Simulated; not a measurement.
# Ru on a Pt site (surface) in a 3x3 cell of the 1x1 (111) surface of fcc Pt

The numbers are results of PBE (plane waves to 420 eV, PAW), not measurements.

Model: 36-atom slab, 6.9 Å thick at the start (thin: gaps and levels are the slab's own), 4x4x1 mesh, Fermi-Dirac 0.1 eV, dipole correction, 9 atoms held, the rest relaxed; symmetry of the start imposed; no spin, no spin-orbit, no U.

```
Item                                                                                    Value
----------------------------------------------------------------------------------  ---------
formation energy against fcc Pt, hcp Ru                                               0.73 eV
work function of the top face                                                         5.63 eV
change of the work function                                                         -0.051 eV
change of the step from the bottom to the top vacuum level, against the clean slab  -0.063 eV
energy released by relaxation                                                         0.14 eV
inward shift of the Ru atom                                                            0.14 Å
```
